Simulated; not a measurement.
A periodic model of amorphous germanium selenide (Ge36Se72):

```xyz
108
Lattice="15.3038 0.1205 0.2227 0.1205 15.0604 -0.1651 0.2227 -0.1651 13.4963" Properties=species:S:1:pos:R:3 pbc="T T T"
Ge     4.9648     8.5983     9.2042
Ge     5.5424    14.6234     1.3746
Ge    10.2847    13.9412     9.7178
Ge     1.7352     2.1234     1.8603
Ge     5.7736     1.8014     4.6266
Ge    10.8731    14.1313     0.4237
Ge     7.7833    13.2273     3.6627
Ge    15.4999    11.7256    12.3402
Ge    12.1892     2.1907    12.1467
Ge    11.7042     6.3585    12.1329
Ge     1.1611    13.3740     6.8461
Ge     6.3747     5.0883     9.2341
Ge     8.0786     7.4055     2.5548
Ge    12.2120     3.6506     6.1659
Ge    14.1695    14.2905    11.4406
Ge     7.6612    11.0602     9.3726
Ge    15.0571     7.5048    12.2555
Ge     9.2189    10.8370     1.2706
Ge    11.4676    10.6956     8.0159
Ge     2.4488    10.0081     0.2273
Ge    11.1005     0.4538     5.7320
Ge     8.9912     4.4802    10.6529
Ge    14.5661    10.8293     5.5900
Ge     8.2350     0.2953     7.0764
Ge     2.5504     5.4787     3.7384
Ge     1.5817     1.5233     9.0454
Ge     0.7480     7.9705     5.4939
Ge     3.5093     0.8904    12.0166
Ge     4.3273     7.7808     1.3743
Ge    12.6206     7.8035     9.6692
Ge    13.5647     2.1456     2.4410
Ge     4.3683    11.3047     7.9508
Ge     2.0561    13.5243     0.7598
Ge     7.9892    10.2762     5.1234
Ge     1.6427     3.8434    11.0663
Ge    10.3442     5.9351     4.5721
Se    12.4744     0.5737    10.2454
Se     3.2164     4.0141     5.5589
Se     4.3075     6.2930     9.2554
Se     3.6266     3.2203    12.3947
Se     3.3437     1.9024     4.5906
Se    13.4086    12.0460     9.1020
Se     8.6740     5.1497     2.8410
Se     6.0965    12.7698     8.7923
Se     2.3262     3.7791     8.7512
Se     6.7182     3.8512     5.5060
Se     6.9723    12.7229     1.2637
Se     3.3821    11.9089    12.6807
Se     0.6422     9.7431     7.0928
Se     6.6374     1.4939     2.3862
Se     3.9727     8.2005    12.5942
Se    12.1476    14.8455     3.4451
Se     3.4812    14.1644     2.6117
Se    12.0909     8.3854     7.4512
Se     6.7776     3.6770    11.1519
Se     6.6279     8.3129     0.9214
Se     8.0575     0.3080     9.4412
Se     8.3563     6.4172     9.3282
Se    11.5537     7.8591     3.3728
Se    15.3220     4.0392     1.3129
Se    15.2389    12.6672     1.3691
Se     1.4741     0.2971    13.2213
Se     0.6453    12.4699     9.0060
Se     0.4282     5.7135     6.2388
Se     2.9494     9.3986     2.5022
Se     7.8277     7.8804     4.8739
Se    10.1350     8.3144     1.5231
Se     0.1267     0.9315     3.3425
Se    15.4083    13.0112     4.9314
Se    14.7265     9.0304     3.9700
Se    15.2152     2.2417    10.9935
Se     4.1804     5.4703     1.9481
Se     9.3848    11.6346    10.8355
Se     0.1947     4.9868     3.2432
Se    12.8202     5.4700    10.2168
Se    13.4117     5.5418     7.0442
Se    12.9437     1.4880     6.8594
Se     0.8721     0.7360     6.9300
Se     3.0703     7.5048     4.9844
Se     3.3287     0.0594     9.7939
Se    12.7728     0.4097     0.2524
Se     9.4487    14.6178    12.2236
Se    10.3436     3.0780     9.2394
Se    11.5297    11.8682     0.8381
Se     5.3332     9.3311     6.9528
Se    13.1396     6.9495     0.3282
Se     9.7456     1.9197    12.6947
Se    15.3359     9.6210     0.2307
Se    10.0630    13.6331     6.5637
Se     6.0690    11.4494     4.6208
Se     9.8611     5.0074    12.8721
Se     1.7596     6.0575    12.0067
Se    12.9077    11.9150    11.5322
Se    10.4278     4.7327     7.4361
Se     6.3336     3.1602     7.7874
Se    14.8116     8.6586    10.1772
Se     3.3724    12.6337     6.2361
Se     6.0019    -0.0112     6.2094
Se     9.6803    11.3443     3.7331
Se    11.7540     3.8015     3.8575
Se     3.0727    10.0618     9.6061
Se     5.5581    14.7087    12.4829
Se     8.8811    10.0432     7.4465
Se    10.9105     8.4589    11.2490
Se    12.3422    11.6179     5.8977
Se     9.8597     0.0771     2.5910
Se     9.2410     1.9260     5.5615
Se     6.7380     9.2867    10.6585
```

Level of theory: PBE, scalar-relativistic without spin-orbit coupling, PAW (unnamed code default set, large-core Se) (plane waves to 420 eV).

It comes from a melt-quench run on a machine-learned potential (CHGNet), relaxed afterwards by DFT. The hot cell started wider than the set density and was brought back towards it in steps. It is the lowest in DFT energy of 8 quenches. It is a model cell: composition and starting density were chosen by hand, and all elements were melted together. No dispersion term was used. Its density started from a set value of 4.43 and ended at 4.43 g/cm³. The quench (nominally 60 K/ps over its main leg) was far faster than any real one, so the model tends to hold more defects than a real film. Values belong to this one cell and scatter from quench to quench. The volume was held where the preparation left it and the shape relaxed, at a PBE pressure of 1.2 GPa. Stress components on the final sampling reach 1.4 GPa. On a 2×2×2 Γ-centred mesh force components of up to 0.15 eV/Å stay, since the relaxation ran on the zone centre alone. Cycles of charging lowered its energy after that relaxation.

Neighbours within Ge-Ge 2.85 Å, Ge-Se 2.94 Å, Se-Se 2.76 Å count as bonded.

Question: Give the coordination numbers, mean bond lengths and angles.

Answer: 
The mean coordination of Ge comes out as 3.83 (6 with 3, 30 with 4). The mean coordination of Se is 2.19 (59 with 2, 12 with 3, 1 with 4) and the mean Ge-Se bond is 2.468 Å (spread 0.122 Å, 138 counted). The mean Se-Se bond comes out as 2.430 Å (spread 0.069 Å, 10 counted) and the bond angle at Ge is mean 107.3°, spread 12.2°. The bond angle at Se is mean 98.5°, spread 16.4°.

Question: List the pairs of like atoms that count as bonded by the rules above.

Answer: Se38-Se41 (2.33 Å), Se42-Se93 (2.48 Å), Se42-Se63 (2.60 Å), Se46-Se95 (2.41 Å), Se52-Se106 (2.41 Å), Se59-Se67 (2.38 Å), Se60-Se74 (2.41 Å), Se64-Se76 (2.41 Å), Se82-Se87 (2.42 Å), Se83-Se94 (2.45 Å).
